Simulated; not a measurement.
```xyz
16
Lattice="0.0010 5.8392 5.8388 5.8398 0.0000 5.8398 5.8388 5.8392 0.0010" Properties=species:S:1:pos:R:3 pbc="T T T"
Al     0.0000     0.0006     0.0000
Al     2.9238     2.9168     0.0048
In     2.9199     0.0078     2.9199
Al     5.8349     2.9168     2.9160
Al     0.0048     2.9168     2.9238
Al     2.9199     5.8398     2.9199
Al     2.9160     2.9168     5.8349
In     5.8398     5.8470     5.8398
As     1.3970     1.5247     1.3970
As     4.3793     4.3807     1.4604
As     4.4428     1.5247     4.4428
As     7.2992     4.2454     4.3803
As     1.4604     4.3807     4.3793
As     4.3168     7.3639     4.3168
As     4.3803     4.2454     7.2992
As     7.3627     7.3639     7.3627
```

The mixing enthalpy is taken against the end members in the zinc blende type, relaxed in the same cell and mesh.

Methods: PBE (plane waves to 420 eV, PAW); HSE06 (plane waves to 420 eV, PAW). Geometries and values that name no level are of the first. Scalar-relativistic, without spin–orbit coupling; PBE gaps are too small against experiment. Its k-point mesh 4×4×4, Fermi–Dirac width 0.01 eV. HSE06 ran on meshes of its own (3×3×3); its edges and gaps are taken over the mesh and over extra points off it, mostly where PBE has its edges.

Q: Give the composition and order of this alloy cell, and its volume, bond lengths, mixing enthalpy and gap.

A: A 16-atom cell of (Al,In)As started in the zinc blende structure, site fractions Al 0.750, In 0.250, short-range order -0.11 in the first shell of the mixed sites (0 is random, a negative value favours unlike neighbours), space group Amm2 at the end, an ordered arrangement that its symmetry holds.
```
Quantity                                                                                                Value
----------------------------------------------------------  -------------------------------------------------
volume per atom                                                                                      24.88 Å³
Al–As bonds                                                      2.499 Å on average, from 2.460 to 2.528 (24)
As–In bonds                                                       2.623 Å on average, from 2.612 to 2.634 (8)
mixing enthalpy per site of the mixed sublattice                                                       36 meV
departure of the mean lattice parameter from Vegard's line  under 0.15 %, inside the noise of the relaxations
PBE gap over the mesh and listed points off it                                                        0.97 eV
HSE06 gap (3×3×3 mesh)                                                                                1.77 eV
```
